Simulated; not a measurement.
Consider a 16-atom cell of (Zn,Mg)(S,Se) started in the zinc blende structure, site fractions Zn 0.750, Mg 0.250, S 0.750, Se 0.250, short-range order -0.11 among the nearest mixed sites (0 is random, a negative value favours unlike neighbours), space group Imm2 at the end, an ordered arrangement that its symmetry holds. Its start:

```yaml
crystal:
  lattice:
    - [0.00182, 5.58712, 5.58758]
    - [5.58712, 0.00182, 5.58758]
    - [5.58894, 5.58894, 0.00000]
  atoms:
    - { symbol: Zn, position: [0.99126, 0.99126, 0.00830] }
    - { symbol: Zn, position: [0.99126, 0.99126, 0.50917] }
    - { symbol: Zn, position: [0.99643, 0.51257, 0.99550] }
    - { symbol: Mg, position: [0.99535, 0.51497, 0.49484] }
    - { symbol: Zn, position: [0.51257, 0.99643, 0.99550] }
    - { symbol: Mg, position: [0.51497, 0.99535, 0.49484] }
    - { symbol: Zn, position: [0.50014, 0.50014, 0.99832] }
    - { symbol: Zn, position: [0.50014, 0.50014, 0.50141] }
    - { symbol: Se, position: [0.12593, 0.12593, 0.12407] }
    - { symbol: Se, position: [0.11906, 0.11906, 0.63094] }
    - { symbol: S, position: [0.13011, 0.62576, 0.11618] }
    - { symbol: S, position: [0.13011, 0.62576, 0.62796] }
    - { symbol: S, position: [0.62576, 0.13011, 0.11618] }
    - { symbol: S, position: [0.62576, 0.13011, 0.62796] }
    - { symbol: S, position: [0.62422, 0.62422, 0.12578] }
    - { symbol: S, position: [0.61695, 0.61695, 0.63305] }
```

The mixing enthalpy is taken against the end members in the zinc blende type (which need not be the stable form of MgS and MgSe), relaxed in the same cell and mesh.

Level of theory: PBE (plane waves to 420 eV, PAW). No spin–orbit coupling; PBE gaps are too small against experiment. Its k-point mesh 4×4×4, Fermi–Dirac width 0.01 eV.

### Question
Predict the alloy's volume, bond lengths, mixing enthalpy and gap.

### Answer
The volume per atom is 21.72 Å³ and the S–Zn bonds is 2.383 Å on average, from 2.362 to 2.419 (18). The Se–Zn bonds is 2.459 Å on average, from 2.429 to 2.482 (6), the Mg–S bonds comes out as 2.446 Å on average, from 2.436 to 2.451 (6) and the Mg–Se bonds is 2.519 Å on average, from 2.519 to 2.519 (2). The mixing enthalpy per site of the first mixed sublattice is 38 meV and the departure of the mean lattice parameter from Vegard's line is under 0.15 %, inside the noise of the relaxations. The PBE gap over the mesh and listed points off it is 1.79 eV.
